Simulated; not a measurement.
Antifluorite K₂Se was calculated with PBE (plane waves, PAW).

Settings: plane-wave cutoff 500 eV, scalar-relativistic PAW data made under PBE.

Computed at the level's own relaxed cell.

Estimate the volume per atom and equilibrium lattice constant a that the calculation returns.


- volume per atom = 38.71 Å³/atom
- equilibrium lattice constant a = 7.745 Å

Static lattice: no zero-point or thermal effects.

The program is a first-principles code.
